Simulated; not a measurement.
Step 1 of the relaxation of Mo on the Al site in wurtzite AlN, charge +1: positions (Å) and forces (eV/Å). The numbers are results of PBE, PAW (plane waves to 420 eV), not measurements. 2×2×2 shifted k-points, spin-polarised from a moment of 2 μB. The relaxation began from the geometry relaxed at the charge before, with small random moves. Other starts of this defect can end lower.

```
96
Lattice="9.3908 0.0000 0.0000 0.0000 10.8435 0.0000 0.0000 0.0000 10.0363" Properties=species:S:1:pos:R:3:forces:R:3 pbc="T T T"
Mo     0.0081     1.8647     4.9054    0.2186   -1.2313    0.1032
Al     0.0346     3.6463     2.4086   -0.8655   -0.0516    0.8127
Al     1.5780     0.9121     2.3988    0.4509   -0.8379    1.0510
Al     1.6028     4.5693     5.0217    0.1583   -0.3205   -0.4596
N      0.0287     1.8039     1.9716   -0.8941    0.2515   -0.8682
N      0.0235     3.6801     4.4007   -0.3677    2.3126   -0.7570
N      1.5878     0.8312     4.3717    1.2061    0.0117   -0.0004
N      1.5668     4.5204     1.9042    0.5442    0.3964   -0.3373
Al    -0.0044     1.8098    10.0275    0.0784   -0.0421    0.0665
Al     0.0306     3.6723     7.5648   -0.5880   -1.0013   -0.7547
Al     1.5937     0.8526     7.5418   -0.7666    0.8273   -0.2790
Al     1.5809     4.5290    10.0266   -0.1253   -0.0821    0.0756
N     -0.0201     1.7965     6.9038    0.1561   -0.0170    1.4459
N     -0.0038     3.6108     9.4481    0.1704    0.2908    0.2558
N      1.5537     0.9107     9.4381    0.2086   -0.1279    0.2334
N      1.5730     4.5122     6.8923    0.1248    0.4386    0.7296
Al     0.0008     7.2212     5.0064    0.1177    0.2858   -0.1030
Al    -0.0046     9.0274     2.4899    0.3135    0.2938    0.1096
Al     1.5734     6.3439     2.4901   -0.0114   -0.2036    0.1042
Al     1.5431     9.8662     5.0431    0.8753    0.7566   -0.2266
N      0.0003     7.2280     1.9114   -0.0145    0.0092   -0.1509
N      0.0262     9.0582     4.4055   -1.0309   -0.8402    0.0851
N      1.5704     6.3368     4.4032    0.0274    0.1760    0.0275
N      1.5688     9.9298     1.8970   -0.1073   -0.0286   -0.2778
Al     0.0017     7.2226    10.0305    0.0024    0.1472   -0.0007
Al     0.0015     9.0326     7.5260   -0.1742   -0.1165    0.1526
Al     1.5701     6.3411     7.5221   -0.0354   -0.1688   -0.1618
Al     1.5667     9.9279    10.0237   -0.0493    0.0892    0.0711
N      0.0005     7.2312     6.9155   -0.0277   -0.0883    0.1002
N      0.0006     9.0364     9.4388   -0.0627   -0.1780   -0.0853
N      1.5639     6.3237     9.4299    0.0620    0.0577   -0.0212
N      1.5567     9.9298     6.9592    0.1939   -0.3786   -0.4096
Al     3.1565     1.8089     5.0438   -0.2089   -0.2020   -0.8826
Al     3.1375     3.6158     2.4923   -0.0364   -0.0989   -0.0116
Al     4.6992     0.8949     2.4795   -0.1280    0.2565    0.3832
Al     4.6939     4.5318     5.0089    0.2321   -0.3948   -0.1728
N      3.1310     1.8094     1.9003    0.2595    0.1663   -0.3513
N      3.1513     3.6168     4.3843   -0.3418   -0.0750    0.6005
N      4.6947     0.8993     4.4067    0.1664    0.0511    0.1216
N      4.6920     4.5167     1.9082    0.0730    0.1193   -0.1553
Al     3.1349     1.8162    10.0182   -0.0233   -0.0864    0.1037
Al     3.1332     3.6236     7.5294    0.0016   -0.3094   -0.2398
Al     4.6979     0.8971     7.5261   -0.1457    0.2272   -0.1850
Al     4.6932     4.5306    10.0295    0.1522   -0.1755    0.0172
N      3.1012     1.7874     6.9090    0.5347    0.3099    0.6473
N      3.1326     3.6200     9.4359   -0.0075    0.0195   -0.1234
N      4.6971     0.9050     9.4330   -0.0737   -0.0694   -0.0939
N      4.6999     4.5140     6.9175   -0.1697    0.1653    0.0721
Al     3.1383     7.2299     5.0056   -0.0391    0.1552   -0.1444
Al     3.1368     9.0337     2.4853   -0.1652    0.1029    0.2498
Al     4.6969     6.3225     2.4911   -0.0809   -0.0035    0.0966
Al     4.6986     9.9340     5.0077   -0.2676    0.2182   -0.0999
N      3.1377     7.2281     1.9000   -0.0077    0.0062   -0.1376
N      3.1324     9.0361     4.4046    0.0343   -0.2115    0.1983
N      4.6903     6.3216     4.4077    0.1990    0.0632    0.0117
N      4.6931     9.9453     1.9046    0.1384   -0.1840   -0.1658
Al     3.1354     7.2333    10.0201   -0.0345   -0.0297    0.0786
Al     3.1395     9.0280     7.5188   -0.0364    0.0347    0.0161
Al     4.6922     6.3325     7.5196    0.0650   -0.1934   -0.1185
Al     4.6950     9.9345    10.0286   -0.0839    0.1075   -0.0147
N      3.1328     7.2271     6.9142   -0.0139    0.0392    0.1038
N      3.1260     9.0378     9.4273    0.1840   -0.0611   -0.0033
N      4.6964     6.3237     9.4237    0.0062    0.1316    0.0911
N      4.6972     9.9436     6.9234    0.0082   -0.0661    0.0138
Al     6.2318     1.8263     5.0480    0.2198   -0.4944   -0.7133
Al     6.2545     3.6213     2.4934    0.2162   -0.1979    0.2031
Al     7.7985     0.8498     2.4179    0.1650    1.0939    0.6592
Al     7.7559     4.6040     5.0559    0.7051   -1.0323   -0.4712
N      6.2521     1.8168     1.9001    0.1092   -0.1658   -0.2163
N      6.2946     3.5873     4.4164   -0.5076    0.7412    0.0181
N      7.8240     0.8684     4.3620   -1.7478   -0.6678    0.1349
N      7.8157     4.5241     1.9052    0.1924    0.0855   -0.1711
Al     6.2467     1.8207    10.0209    0.1483   -0.0765    0.1420
Al     6.2559     3.6252     7.5238   -0.0045   -0.0302    0.2129
Al     7.7638     0.8550     7.5424    0.8440    0.7351   -0.3278
Al     7.8096     4.5316    10.0267    0.0375   -0.1070    0.0569
N      6.2630     1.8440     6.9241   -0.3111   -0.8037    0.3298
N      6.2624     3.6135     9.4349   -0.1811    0.2021   -0.0434
N      7.8336     0.9092     9.4459   -0.3172   -0.2595    0.1273
N      7.8112     4.4910     6.9311    0.4019    0.9015    0.3060
Al     6.2487     7.2351     5.0057   -0.0221    0.0340   -0.0635
Al     6.2567     9.0325     2.4878   -0.1299    0.0495    0.0891
Al     7.8231     6.3425     2.4864   -0.0124   -0.3318    0.1300
Al     7.7984     9.8898     5.0217    0.4896    0.3636   -0.2052
N      6.2539     7.2301     1.9040    0.0839    0.0420   -0.0685
N      6.2518     9.0369     4.4030   -0.0128   -0.2318   -0.0404
N      7.8270     6.3385     4.4106   -0.2442    0.4205   -0.0789
N      7.8231     9.9381     1.9013   -0.0206   -0.7369   -0.3752
Al     6.2577     7.2338    10.0282   -0.0159   -0.1149   -0.0187
Al     6.2463     9.0259     7.5253   -0.0143   -0.0067   -0.0328
Al     7.8163     6.3437     7.5255    0.0901   -0.2929   -0.0618
Al     7.8240     9.9193    10.0184    0.0379    0.1929    0.0434
N      6.2561     7.2357     6.9181   -0.0475   -0.1529   -0.0022
N      6.2562     9.0338     9.4319   -0.0084    0.0127    0.0176
N      7.8280     6.3318     9.4355   -0.0793    0.0322   -0.0519
N      7.8127     9.9108     6.9260   -0.0428    0.1525    0.0341
```

The cell's energy here lies 0.72 eV above the relaxed end, reached after 6 steps.
